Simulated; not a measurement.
**K2S: energy against strain**

K2S (antifluorite, Fm-3m, 34.624 Å³/atom at rest) under an equal strain ε in the (111) plane with the normal axis free, as in a coherent film. PBE in a plane-wave DFT program (PAW, default set), 420 eV, 8×8×8 Γ-centred mesh, Fermi-Dirac smearing 0.05 eV; ions are relaxed within the symmetry of each cell.

Here s stands for strain and y for E less E0.

| strain (%) | E less E0 (meV/atom) |
|---|---|
| -1.25 | 1.10 |
| -0.83 | 0.49 |
| -0.42 | 0.13 |
| 0.00 | 0.00 |
| 0.42 | 0.11 |
| 0.83 | 0.45 |
| 1.25 | 1.01 |
| 2.50 | ? |

### Question
Fit y against s with a parabola, and predict the withheld value at s = 2.50.

### Answer
Least squares gives y = 0.002 - 0.0317·s + 0.6748·s². Residuals (row less fit): 0.004, -0.003, -0.004, -0.002, 0.002, 0.009, -0.007; standard error 0.007 (degrees of freedom: 4). Twice the quadratic coefficient over the volume, 2 × 0.6748 meV × 10⁴ × 0.1602 / 34.624 Å³, is twice the biaxial elastic modulus of this plane = 62 ± 0.4 GPa. At the withheld row, y = 0.002 - 0.0317 × 2.50 + 0.6748 × 2.50² = 4.140 meV/atom. The calculation gives 3.99 meV/atom, 0.150 meV/atom below the prediction (3.8 % of the range of y in the table). The row lies outside the fitted rows, so this is an extrapolation. From the scatter of the fitted rows alone, a prediction at this place has a standard error of 0.026 meV/atom, so the miss is 5.8 times that.

One order more, fitted to all 13 runs of the series, follows each within 0.01, so the miss is the next term of a smooth law. Rows are the converged runs of the series near zero and its far end; series whose fitted rows scatter by over a few per cent of the range, as at a crossing or softening among them, aren't shown in this form. Most that stay on the fit to the last digits aren't either.
